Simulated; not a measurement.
## O on the 1x1 (111) surface of ceria (cut with top plane O), one in a 2x2 cell, started at the site 'over O at depth 1.6 Å'

Method: r2SCAN, at the PBE geometry and the start's symmetry (plane waves to 500 eV, PAW).

Model: 37-atom slab, 7.8 Å thick at the start under the adsorbate (thin: gaps and levels are the slab's own), 3x3x1 mesh, Fermi-Dirac 0.01 eV, dipole correction, single point; on the structure that PBE left under its start's symmetry; spin-polarised, ending with about 2.0 μB a cell; orders that need a larger cell were not tried, no spin-orbit, no U, no dispersion correction. The program's check for a lower electronic state was not made.

```yaml
adsorption energy against ½ O2(g) at the same level: 2.41 eV
gap_of_the_slab_on_its_k_mesh: 1.04 eV
highest_filled_level_below_the_top_vacuum_level: 6.80 eV
change_of_the_step_from_the_bottom_to_the_top_vacuum_level_against_the_clean_slab: 0.49 eV
height of the binding atom over the mean of the host atoms within 0.3 Å of the top one: 0.978 Å
magnetic_moment_of_the_cell: 2.00 μB
nearest_host_atoms_of_the_binding_atom: O at 2.46 Å, O at 2.46 Å, O at 2.46 Å
```

A negative adsorption energy means that the adsorbate is more stable on the surface than in its reference.
